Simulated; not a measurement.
GaP under load (space group R3m), r2SCAN with spin-orbit coupling, rigid bands run with an electronic-structure code. Condition of this run: uniaxial stress along [111] of 2 GPa (compression positive) (the target of the relaxation). Band gap 1.74 eV, N_c = 4.24e19 cm⁻³ and N_v = 9.36e18 cm⁻³ at 300 K, conductivity masses, from the inverse mass averaged over directions, of 0.344 mₑ (electrons) and 0.365 mₑ (holes). Take k_BT = 0.02585 eV.

What thermal injection velocity √(2k_BT/πm) do these averaged masses give for a ballistic channel?

9.17e6 cm/s for electrons and 8.91e6 cm/s for holes, a ratio of √(m_h/m_e) = 1.03, for dilute carriers. A real channel needs the mass along its own direction: under this stress holes are much lighter along [111] than across it, and electrons somewhat heavier.

Find the intrinsic carrier density and the intrinsic Fermi level.

n_i = √(N_c N_v) exp(−E_g/2k_BT) = 1.99e19 × exp(−33.65) = 4.8e4 cm⁻³. The level lies (k_BT/2) ln(N_v/N_c) = -20 meV from mid-gap (positive towards the conduction band). Each 0.1 eV added to the gap lowers n_i by a factor of 6.9.

What built-in voltage has an abrupt junction with N_A = 1e17 and N_D = 1e17 cm⁻³, all dopants ionised?

V_bi = E_g/e − (k_BT/e) ln(N_c N_v/(N_A N_D)) = 1.74 − 0.02585 × 10.59 = 1.47 V, for the computed gap.

Rigid bands with the computed gap; masses take one relaxation time for all states.
